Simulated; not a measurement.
**Pressure series in LaFeAsO**

The reference is LaFeAsO (space group P4/nmm, No. 129; a = 3.966 Å, c = 8.478 Å; non-magnetic).

Cell and atoms are relaxed at each pressure.

Computed with Kohn–Sham DFT with the PBEsol functional, run with PAW and 420 eV plane waves, scalar-relativistic without spin-orbit coupling.

| pressure (GPa) | volume per atom (Å³/atom) |
|---|---|
| -2 | 17.019 |
| 0 | 16.669 |
| 0.3 | 16.620 |
| 0.7 | ? |
| 1.5 | 16.433 |
| 3 | 16.210 |
| 5 | 15.939 |
| 7.5 | 15.632 |
| 10 | 15.352 |

### Question
Fit the third-order Birch–Murnaghan form P(V) = (3B₀/2)[(V₀/V)^(7/3) − (V₀/V)^(5/3)]·[1 + (3/4)(B₀′ − 4)((V₀/V)^(2/3) − 1)] (squares taken in P) to the rows shown and predict the withheld row.

### Answer
Least squares on the printed values gives V₀ = 16.669 Å³/atom, B₀ = 101 GPa, B₀′ = 4.5; this predicts 16.556 Å³/atom, and the run gives 16.556 Å³/atom, in agreement.

Load acts through the strain it causes; cell and atoms are relaxed under it. No phonon test of stability was made. Competing high-pressure phases were not computed. Seeded moments were not kept for the base. No Hubbard U is applied and the magnetic state is the run's own (LaFeAsO not spin-polarised; LaFeAsO non-magnetic); small cells can't hold the antiferromagnetic order that many such compounds have, so gaps and moments can be off. All final runs are without spin polarisation.
